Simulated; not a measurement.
Take CaS in the rock salt structure (space group Fm-3m, No. 225; a = 5.633 Å) as the base. Axes: x, y, z lie along the cube axes.

Computed with PBEsol (PAW, spin-orbit coupling left out).

Now apply this change: uniaxial strain ε_zz = −3.00 %, all other strain components held at zero; the atoms relax in the strained cell.

**Question.** Predict the stress tensor and what it implies for the stiffness.

**Answer.** Stress of the strained cell less that of the base (GPa, compression positive):
```
   0.72    0.00    0.00
   0.00    0.72    0.00
   0.00    0.00    5.03
```

Then −Δσ_ii/ε with ε = -0.0300 gives secant stiffness values (nonlinear terms included at this strain): C33 ≈ 168 GPa, C13 ≈ 24 GPa and C23 ≈ 24 GPa.

As a check, the harmonic strain energy −½ V₀ Δσ:ε is 11 meV/atom; the computed energy rise is 9.9 meV/atom.

Stability against distortions was not tested.
